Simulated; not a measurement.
CuI: energy against volume

CuI (zinc blende, F-43m, 25.178 Å³/atom at rest, cube axes along x, y and z) under an equal strain ε along all three axes. LDA in a plane-wave DFT program (PAW, default set), 420 eV, 10×10×10 Γ-centred mesh, Fermi-Dirac smearing 0.05 eV; ions are relaxed within the symmetry of each cell.

Here V stands for volume and E for E less E0.

```
volume (Å³/atom)  E less E0 (meV/atom)  pressure (GPa)
----------------  --------------------  --------------
22.979                               ?               ?
23.697                           17.45            4.02
24.062                            9.61            2.89
24.430                            4.17            1.85
24.802                            1.02            0.89
25.178                            0.00            0.00
25.558                            0.98           -0.82
25.941                            3.85           -1.57
26.328                            8.49           -2.26
26.719                           14.79           -2.89
```

The 9 complete rows are fitted with the third-order Birch-Murnaghan form, a cubic in V^(-2/3), E against V. With u = V^(-2/3) - 0.1165, the rows have u = 0.0047098, 0.0034809, 0.0022730, 0.0010824, -0.0000912, -0.0012479, -0.0023851, -0.0035062, -0.0046112. Least squares gives E = 0.002 + 133.8·u + 741223·u² + 3621814·u³. Residuals (row less fit): -0.003, 0.008, -0.008, 0.000, 0.004, -0.002, 0.000, 0.001, -0.001; standard error 0.006 (degrees of freedom: 5). Its minimum lies at u = -0.0000903, so V0 = (0.1164097)^(-3/2) = 25.18. There d²E/du² = 1480000 and d³E/du³ = 2.173e7, so B0 = (4/9) × 25.18^(-7/3) × 1480000 × 0.160218 = 56.7 GPa (the last factor turns the table's units into GPa).

**Question.** Estimate the missing E (V = 22.979); what did the run itself give?

**Answer.** u = 0.0072217, so E = 0.002 + 133.8 × 0.0072217 + 741223 × 0.0072217² + 3621814 × 0.0072217³ = 40.989 meV/atom. The calculation gives 40.97 meV/atom, 0.019 meV/atom below the prediction. The row lies outside the fitted rows, so this is an extrapolation. The fitted rows scatter only by rounding.

Other structures, which can take over under pressure, weren't tried. Rows are the converged runs of the series near zero and its far end; series whose fitted rows scatter by over a few per cent of the range, as at a crossing or softening among them, aren't shown in this form.
